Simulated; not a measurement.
Start from K in the bcc (W type) structure (space group Im-3m, No. 229; a = 5.2881 Å; relaxed with 0.1 eV smearing). Axes: x, y, z lie along the cube axes.

All numbers come from DFT with PBE, PAW potentials and a 420 eV plane-wave cutoff, no spin-orbit coupling.

Modification: uniaxial strain ε_xx = −3.75 %, all other strain components held at zero; the atoms relax in the strained cell.

What happens to the stress and energy relative to the base?

The stress (xx, yy, zz, yz, xz, xy; compression positive) is (0.2, 0.1, 0.1, 0.0, 0.0, 0.0) GPa; the energy goes up by 1.4 meV/atom.

No phonon test of stability was made.
